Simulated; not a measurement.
Consider K in the bcc (W type) structure (space group Im-3m, No. 229).

```yaml
crystal:
  lattice:
    - [-2.60618, 2.60618, 2.60618]
    - [2.60618, -2.60618, 2.60618]
    - [2.60618, 2.60618, -2.60618]
  atoms:
    - { symbol: K, position: [0.00000, 0.00000, 0.00000] }
```

The values are results of PBEsol (plane waves to 420 eV, PAW, no spin-orbit coupling), earlier PAW set, not measurements.

Base values:

```
Property            Value
---------------  --------
Volume per atom  70.81 Å³
```

Perturbation: every K is replaced by Yb; the structure is relaxed again.

Question: Predict the new volume per atom.

Answer: The volume per atom decreases by 39.10 Å³, from 70.81 Å³ to 31.71 Å³.

The state of the 4f shell was not checked for lower solutions. Stability against distortions was not tested. For Yb in this form, whether it has been made was not checked. Seeded moments were not kept for K → Yb. All final runs are without spin polarisation. This is not the structure that Yb has at room temperature and ambient pressure.

The program is an electronic-structure code.
